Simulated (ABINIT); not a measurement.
Worked example: self-consistent single point of Cs2O (R-3m, 3 atoms in the cell) in ABINIT.

Method: PBEsol, norm-conserving pseudopotentials (PseudoDojo nc-sr-04 PBEsol standard) (plane waves; ABINIT).

The change in words: lattice scaled by 0.98. Reference geometry:
```
CELL_PARAMETERS angstrom
      2.09897     1.21184     6.69800
     -2.09897     1.21184     6.69800
      0.00000    -2.42368     6.69800
ATOMIC_POSITIONS crystal
  Cs 0.25788 0.25788 0.25788
  Cs 0.74212 0.74212 0.74212
  O  0.00000 0.00000 0.00000
```

Reference input (self-consistent single point, DFT, PBEsol, plane waves, norm-conserving pseudopotentials (PseudoDojo nc-sr-04 PBEsol standard)): pseudos = [Cs.upf, O.upf]; ecut = 1143 eV; ixc = -116133; occopt = 1; ngkpt = 8 8 8; nshiftk = 1; shiftk = 0 0 0; potentials = PseudoDojo nc-sr-04 PBEsol standard; nband = 14; kptopt = 1; nstep = 50; tolvrs = 1e-10. This run's input differs from it in these lines:

```diff
@@ -5,5 +5,5 @@
 rprim
-         2.0989649933    1.2118380039    6.6979970000
-        -2.0989649933    1.2118380039    6.6979970000
-        -0.0000000000   -2.4236760078    6.6979970000
+         2.0569856356    1.1876012104    6.5640370000
+        -2.0569856356    1.1876012104    6.5640370000
+         0.0000000000   -2.3752024208    6.5640370000
 natom 3
```

Output, abridged:

```
--- !BeginCycle
solver: {iscf: 7, nstep: 50, nline: 4, wfoptalg: 0, }
tolerances: {tolvrs: 1.00E-10, }
...

     iter   Etot(hartree)      deltaE(h)  residm     vres2
 ETOT  1  -62.806886943301    -6.281E+01 1.411E-01 1.750E+04
 ETOT  2  -61.108330906498     1.699E+00 2.460E-02 5.813E+04
 ETOT  3  -63.022931981871    -1.915E+00 2.669E-02 7.987E+03
 ETOT  4  -63.253415638888    -2.305E-01 4.440E-03 8.484E+02
 ETOT  5  -63.258245033398    -4.829E-03 1.981E-03 4.810E+02
   [... 8 lines left out ...]
 ETOT 14  -63.263047067332    -1.122E-09 9.391E-07 3.984E-06
 ETOT 15  -63.263047067401    -6.885E-11 2.467E-07 2.137E-07
 ETOT 16  -63.263047067413    -1.175E-11 2.134E-07 9.093E-09
 ETOT 17  -63.263047067416    -2.508E-12 5.554E-08 6.193E-11
 At SCF step   17       vres2   =  6.19E-11 < tolvrs=  1.00E-10 =>converged.

 Cartesian components of stress tensor (hartree/bohr^3)
  sigma(1 1)= -7.36713377E-06  sigma(3 2)=  0.00000000E+00
  sigma(2 2)= -7.36713361E-06  sigma(3 1)=  0.00000000E+00
  sigma(3 3)= -1.82283660E-05  sigma(2 1)=  0.00000000E+00

 ----iterations are completed or convergence reached----

 reduced coordinates (array xred) for    3 atoms
       0.257880000000      0.257880000000      0.257880000000
       0.742120000000      0.742120000000      0.742120000000
       0.000000000000      0.000000000000      0.000000000000
 cartesian forces (eV/Angstrom) at end:
    1     -0.00000000000000     0.00000000000000    -0.04151661655606
    2     -0.00000000000000    -0.00000000000000     0.04151661655606
   [... lines left out ...]
 Fermi (or HOMO) energy (hartree) =   0.15731   Average Vxc (hartree)=  -0.31798
 Fermi (or HOMO) energy (eV) =   4.28054   Average Vxc (eV)=  -8.65256
   [... lines left out ...]
total_energy        : -6.32630470674155E+01
total_energy_eV     : -1.72147505790469E+03
band_energy         : -4.08931956971741E+00
...

-Cartesian components of stress tensor (GPa)         [Pressure=  3.2326E-01 GPa]
- sigma(1 1)= -2.16748522E-01  sigma(3 2)=  0.00000000E+00
- sigma(2 2)= -2.16748518E-01  sigma(3 1)=  0.00000000E+00
- sigma(3 3)= -5.36296952E-01  sigma(2 1)=  0.00000000E+00

 Calculation completed.
```

The run converged in 17 iterations. Against the reference run the free energy drops by 4.8 meV/atom, the pressure goes from -1.02 to 0.32 GPa, the largest force goes from 0.223 to 0.042 eV/Å and the gap on the mesh goes from 0.937 to 1.121 eV.

The starting cell comes from a database of computed structures (which also holds hypothetical and non-ambient phases and stackings), without a prior relaxation at this level. For this run, on top of that: lattice scaled by 0.98.

Cost on one core of a shared machine: roughly 8 min.
